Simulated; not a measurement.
An input for (AlN)1/(GaN)13 wurtzite (0001) superlattice on AlN:

Input:
```yaml
crystal:
  lattice:
    - [3.130199954, 0.0, 0.0]
    - [-1.565099977, 2.710832681, 0.0]
    - [0.0, 0.0, 37.224898102]
  atoms:
    - { symbol: Al, position: [0.3333333, 0.6666667, 0.0] }
    - { symbol: N, position: [0.3333333, 0.6666667, 0.0506902] }
    - { symbol: Ga, position: [0.6666667, 0.3333333, 0.0684812] }
    - { symbol: N, position: [0.6666667, 0.3333333, 0.1224281] }
    - { symbol: Ga, position: [0.3333333, 0.6666667, 0.1402191] }
    - { symbol: N, position: [0.3333333, 0.6666667, 0.194166] }
    - { symbol: Ga, position: [0.6666667, 0.3333333, 0.211957] }
    - { symbol: N, position: [0.6666667, 0.3333333, 0.2659039] }
    - { symbol: Ga, position: [0.3333333, 0.6666667, 0.2836949] }
    - { symbol: N, position: [0.3333333, 0.6666667, 0.3376418] }
    - { symbol: Ga, position: [0.6666667, 0.3333333, 0.3554328] }
    - { symbol: N, position: [0.6666667, 0.3333333, 0.4093797] }
    - { symbol: Ga, position: [0.3333333, 0.6666667, 0.4271707] }
    - { symbol: N, position: [0.3333333, 0.6666667, 0.4811177] }
    - { symbol: Ga, position: [0.6666667, 0.3333333, 0.4989087] }
    - { symbol: N, position: [0.6666667, 0.3333333, 0.5528556] }
    - { symbol: Ga, position: [0.3333333, 0.6666667, 0.5706466] }
    - { symbol: N, position: [0.3333333, 0.6666667, 0.6245935] }
    - { symbol: Ga, position: [0.6666667, 0.3333333, 0.6423845] }
    - { symbol: N, position: [0.6666667, 0.3333333, 0.6963314] }
    - { symbol: Ga, position: [0.3333333, 0.6666667, 0.7141224] }
    - { symbol: N, position: [0.3333333, 0.6666667, 0.7680693] }
    - { symbol: Ga, position: [0.6666667, 0.3333333, 0.7858603] }
    - { symbol: N, position: [0.6666667, 0.3333333, 0.8398072] }
    - { symbol: Ga, position: [0.3333333, 0.6666667, 0.8575982] }
    - { symbol: N, position: [0.3333333, 0.6666667, 0.9115451] }
    - { symbol: Ga, position: [0.6666667, 0.3333333, 0.9293361] }
    - { symbol: N, position: [0.6666667, 0.3333333, 0.983283] }
basis:
  ecutwfc: 420
  ecutrho_ratio: 4
  xc_grid: 2
kpoints:
  mp_grid: { grid: [9, 9, 1] }
hamiltonian:
  xc: pbe
  dispersion: none
  pseudopotentials: { kind: paw }
scf:
  n_extra_bands: 19
  occupations: { method: fermi_dirac, width: 0.01 }
output:
  forces: true
  stress: true
  eigenstates:
    kpoints:
      - [0, 0, 0]
      - [0, 0, 0.5]
      - [0.333333333333, 0.333333333333, 0]
      - [0.5, 0, 0]
    e_range: [-4.0, 6.0]
    localisation: true
relax:
  f_tol: 0.02
  max_steps: 60
  cell: { fix: [a, b, angles], stress_tol: 0.08 }
```

These are PBE (plane waves to 420 eV, PAW) values and carry that method's errors. No spin–orbit coupling. Its k-point mesh 9×9×1, Fermi–Dirac width 0.01 eV.

Problem. What does the end of the output print (band table and long remarks left out, numbers rounded to eight decimals)?

Solution. 
```
SCF converged after 6 iterations
Free energy (F): -55106.572819 eV
Harris-Foulkes:  -55106.572819 eV  (|F-HF|=3.78e-10)
Internal energy: -55106.572819 eV  (E = F + TS)
E sigma→0 (E₀):  -55106.572819 eV
Fermi energy:    10.780210 eV
--- Per-component energies (eV) ---
  E_band       = -28.946227
  E_kinetic    = 3380.201266
  E_local      = -30557.600883  (includes V_loc(G=0)·N_el)
  E_nonlocal   = 6222.873538
  E_hartree    = 14244.375490
  E_xc         = -1779.143610
  E_vxc        = -1855.694005  (∫ρ·V_xc dr)
  E_paw        = -28159.170817  (= ΣΔE_a)
  E_vpaw       = -5707.477897  (= ΣTr[D̂ρ^β])
  E_aug_tail   = 0.000643  (compensation charges beyond the density's cutoff)
  E_ewald      = -18458.108448
  E_smearing   = 0.000000  (= −TS)
  E_closure    = 0.000000  (closes the sum)
  Σ components = -55106.572819   (vs F -55106.572819, Δ=0.00e0)
--- Forces (eV/Å), atoms counted from 1 ---
  atom   1  Al    0.00000000     0.00000000     0.00404282
  atom   2  N      0.00000000     0.00000000    -0.00748882
  atom   3  Ga     0.00000000    0.00000000    -0.00662379
  atom   4  N     0.00000000    0.00000000     0.00379045
  atom   5  Ga     0.00000000     0.00000000     0.00470598
  atom   6  N      0.00000000     0.00000000    -0.00082347
  atom   7  Ga     0.00000000    0.00000000     0.00100054
  atom   8  N      0.00000000    0.00000000    -0.00092770
  atom   9  Ga    0.00000000     0.00000000     0.00058851
  atom  10  N      0.00000000     0.00000000    -0.00086205
  atom  11  Ga     0.00000000    0.00000000     0.00063952
  atom  12  N     0.00000000    0.00000000    -0.00082733
  atom  13  Ga    0.00000000     0.00000000     0.00070017
  atom  14  N      0.00000000     0.00000000    -0.00078960
  atom  15  Ga     0.00000000    0.00000000     0.00075173
  atom  16  N      0.00000000    0.00000000    -0.00074044
  atom  17  Ga     0.00000000     0.00000000     0.00077930
  atom  18  N      0.00000000     0.00000000    -0.00068790
  atom  19  Ga     0.00000000    0.00000000     0.00072542
  atom  20  N     0.00000000    0.00000000    -0.00061583
  atom  21  Ga     0.00000000     0.00000000     0.00060114
  atom  22  N      0.00000000     0.00000000    -0.00056752
  atom  23  Ga     0.00000000    0.00000000     0.00027485
  atom  24  N      0.00000000    0.00000000    -0.00031849
  atom  25  Ga     0.00000000     0.00000000     0.00032304
  atom  26  N      0.00000000     0.00000000    -0.00071268
  atom  27  Ga     0.00000000    0.00000000    -0.00497484
  atom  28  N      0.00000000    0.00000000     0.00802435
  max |Σ_I F_I| component: 1.26e-5 eV/Å
--- Stress (GPa, compression-positive) ---
       11.307967       0.000000      0.000000
       0.000000      11.307967       0.000000
       0.000000       0.000000      -0.039515
  P = ⅓ Tr σ = 7.5255 GPa (75.255 kbar)
--- Relaxed structure (6 steps of the walk, 5 accepted, 1 SCFs on fresh bases) ---
  F+E_penalty+E_count = -55106.57281934 eV   max|allowed force component| = 8.025e-3 eV/Å   (the final SCF, on the basis selected at the relaxed cell)
  cell:  # Å, volume = 314.2541 Å³
    - [3.13019996, 0.0, 0.0]
    - [-1.56509998, 2.71083268, 0.0]
    - [0.0, 0.0, 37.03447775]
  atoms:
    - { symbol: Al, position: [0.33333333, 0.66666667, -0.00084565] }
    - { symbol: N, position: [0.33333333, 0.66666667, 0.05043000] }
    - { symbol: Ga, position: [0.66666667, 0.33333333, 0.06934593] }
    - { symbol: N, position: [0.66666667, 0.33333333, 0.12237043] }
    - { symbol: Ga, position: [0.33333333, 0.66666667, 0.14097052] }
    - { symbol: N, position: [0.33333333, 0.66666667, 0.19403848] }
    - { symbol: Ga, position: [0.66666667, 0.33333333, 0.21265221] }
    - { symbol: N, position: [0.66666667, 0.33333333, 0.26572162] }
    - { symbol: Ga, position: [0.33333333, 0.66666667, 0.28433441] }
    - { symbol: N, position: [0.33333333, 0.66666667, 0.33740343] }
    - { symbol: Ga, position: [0.66666667, 0.33333333, 0.35601553] }
    - { symbol: N, position: [0.66666667, 0.33333333, 0.40908426] }
    - { symbol: Ga, position: [0.33333333, 0.66666667, 0.42769602] }
    - { symbol: N, position: [0.33333333, 0.66666667, 0.48076456] }
    - { symbol: Ga, position: [0.66666667, 0.33333333, 0.49937616] }
    - { symbol: N, position: [0.66666667, 0.33333333, 0.55244464] }
    - { symbol: Ga, position: [0.33333333, 0.66666667, 0.57105625] }
    - { symbol: N, position: [0.33333333, 0.66666667, 0.62412481] }
    - { symbol: Ga, position: [0.66666667, 0.33333333, 0.64273653] }
    - { symbol: N, position: [0.66666667, 0.33333333, 0.69580519] }
    - { symbol: Ga, position: [0.33333333, 0.66666667, 0.71441704] }
    - { symbol: N, position: [0.33333333, 0.66666667, 0.76748588] }
    - { symbol: Ga, position: [0.66666667, 0.33333333, 0.78609761] }
    - { symbol: N, position: [0.66666667, 0.33333333, 0.83916594] }
    - { symbol: Ga, position: [0.33333333, 0.66666667, 0.85777377] }
    - { symbol: N, position: [0.33333333, 0.66666667, 0.91083769] }
    - { symbol: Ga, position: [0.66666667, 0.33333333, 0.92953374] }
    - { symbol: N, position: [0.66666667, 0.33333333, 0.98278801] }
```

Cost: very roughly 6 core-minutes.
